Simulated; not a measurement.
Consider La$_{2}$O$_{3}$ (space group P-3m1, No. 164; a = 3.906 Å, c = 6.040 Å).

Level of theory: PBEsol (plane waves to 420 eV, PAW, no spin-orbit coupling).

One change was made to it. Results:

```
quantity                  base            after
-------------  ---------------  ---------------
density             6.78 g/cm³       6.66 g/cm³
c/a ratio                1.546            1.559
```

**Question.** Name the change that was made.
A. pressure −1 GPa
B. pressure 5 GPa
C. pressure −2 GPa

**Answer.** C, pressure −2 GPa. For comparison, the density in the other runs: pressure −1 GPa gives 6.72 g/cm³; pressure 5 GPa gives 7.05 g/cm³.

Load acts through the strain it causes; cell and atoms are relaxed under it. Stability against distortions was not tested. Competing high-pressure phases were not computed. The base started in C2/m and relaxed to P-3m1 at this level.

The program is a quantum-chemistry and plane-wave code.
